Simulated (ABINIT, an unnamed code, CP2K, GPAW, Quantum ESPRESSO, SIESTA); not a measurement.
One structure in several programs: SrBi3 (Pm-3m, 4 atoms in the cell)

Self-consistent single point.

```xyz
4
Lattice="5.0497 0.0000 0.0000 0.0000 5.0497 0.0000 0.0000 0.0000 5.0497" Properties=species:S:1:pos:R:3 pbc="T T T"
Sr     0.0000     0.0000     0.0000
Bi     2.5248     2.5248     0.0000
Bi     0.0000     2.5248     2.5248
Bi     2.5248     0.0000     2.5248
```

All programs got the same cell, k-point mesh and kind of occupations (in the unnamed code's words: kpoints.mp_grid.grid = 5 5 5; scf.occupations.method = gaussian; scf.occupations.width = 0.0073 Ry); potentials, basis and cutoffs are each program's usual ones.

```json
[
 {"code": "SIESTA", "model": "GGA PBEsol, numerical atomic orbitals DZP, PseudoDojo PBEsol standard norm-conserving potentials (rewritten from UPF to PSML)", "pressure (GPa)": "-0.69", "k-points": "63", "cutoff": "grid 400 Ry"},
 {"code": "ABINIT", "model": "PBEsol, norm-conserving pseudopotentials (PseudoDojo nc-sr-04 PBEsol standard)", "pressure (GPa)": "-1.82", "k-points": "10", "cutoff": "68 Ry"},
 {"code": "unnamed code", "model": "PBEsol, PAW files made with PBE", "pressure (GPa)": "-1.75", "k-points": "10", "cutoff": "default"},
 {"code": "Quantum ESPRESSO", "model": "PBEsol, PseudoDojo standard norm-conserving (PBESOL) pseudopotentials", "pressure (GPa)": "-1.81", "k-points": "10", "cutoff": "70 Ry"},
 {"code": "GPAW", "model": "PBEsol, GPAW PAW datasets PBEsol (made by gpaw-setup)", "pressure (GPa)": "-1.74", "k-points": "10", "cutoff": "600 eV"},
 {"code": "CP2K", "model": "PBEsol, GPW, DZVP-MOLOPT-SR-GTH basis, GTH-PBE potentials (GTH_POTENTIALS)", "pressure (GPa)": "0.12", "k-points": "63", "cutoff": "grid 500 Ry"}
]
```

The spread over the programs that give each value: pressure within 1.94 GPa.

The starting cell comes from a database of computed structures (which also holds hypothetical and non-ambient phases and stackings), without a prior relaxation at this level. Its lattice was rescaled by a random factor within 2.5 % of one. On the unnamed code's run: Spin-orbit coupling is off.

**Question.** Why do the programs differ, and what cannot be compared?

**Answer.** Differences of this kind can come from the potentials, where these differ, and from what each basis and cutoff leave unconverged. The valence holds different numbers of electrons (SIESTA 55, ABINIT 55, the unnamed code 55, Quantum ESPRESSO 55, GPAW 55, CP2K 25). The zero of total energies and Fermi levels follows the potentials and each program's conventions, so they are not compared here. SIESTA and CP2K use small atom-centred bases, whose incompleteness enters pressures, forces and empty levels differently from a plane-wave cutoff. The unnamed code's pressure is given at a fixed set of plane waves, as the other plane-wave codes print theirs. The unnamed code's smearing width was typed in Ry to four decimals, so it matches the others to a few per cent. The programs reduce the same mesh by symmetry to different extents, which changes the work and not the result. In the pressure, SIESTA (by 1.09) and CP2K (by 1.90) lie more than 1 GPa from the median of the plane-wave programs.

Left out of this page: Elk and FLEUR (not drawn, or without a comparable value).

Keys are those of the unnamed code.
